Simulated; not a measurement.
This concerns the formation energy of BC5 (P3m1) from the elements. Reaction: B (R-3m) + 5 C (graphite) → BC5 (P3m1). The sign is products less reactants. The value is per atom of the solid.

BC5 (P3m1), 6 atoms in the cell; this is a structure built by hand that this text hasn't matched to a measured one, k-point mesh 18×18×6 on the run's own vectors.
```
BC5
1.0
    2.54002     0.00000     0.00000
   -1.27001     2.19972     0.00000
    0.00000     0.00000     6.36217
B C
1 5
Direct
  0.00000   0.00000   0.00375
  0.33333   0.66667   0.11075
  0.33333   0.66667   0.34622
  0.66667   0.33333   0.42873
  0.66667   0.33333   0.67210
  0.00000   0.00000   0.75075
```

B (R-3m), 12 atoms in the cell, k-point mesh 8×8×8 on the run's own vectors. Conventional cell: a = 4.8607 Å, b = 4.8607 Å, c = 12.4614 Å, α = 90.00°, β = 90.00°, γ = 120.00°.

C (graphite, P6₃/mmc), 4 atoms in the cell, k-point mesh 18×18×6 on the run's own vectors. Conventional cell: a = b = 2.465 Å, c = 6.741 Å, α = β = 90.00°, γ = 120.00°.

Computed with an electronic-structure code (plane waves, PAW), its PAW set soft_1, cutoff 420 eV, 500 eV for r2SCAN. The structures are at rest with PBE+D3(BJ); other levels are single points on them. Neutral cells; Fermi-Dirac smearing of at most 0.05 eV in the solids, energies taken to zero width. The lattices are those relaxed with PBE+D3(BJ), so at other levels the solids can be strained, which adds to the spread. A dispersion term (D3(BJ), or D4 for r2SCAN) was computed beside these levels and is taken off wherever the name lacks it. Space groups of crystals are read within 0.01 Å. Static lattices, no vibrational contributions. No structure search was made; lower ones may exist.

### Question
What value does PBE give?

### Answer
0.25 eV/atom, for B (R-3m) + 5 C (graphite) → BC5 (P3m1).

### Question
How does the value move with the functional?

### Answer
```tsv
Functional	value (eV/atom)	less PBE
PBE+D3(BJ)	0.22	-0.03
r2SCAN+D4	0.23	-0.02
```

The levels shown span 0.03 eV/atom, from PBE+D3(BJ) (0.22) to PBE (0.25).

The program is an electronic-structure code.
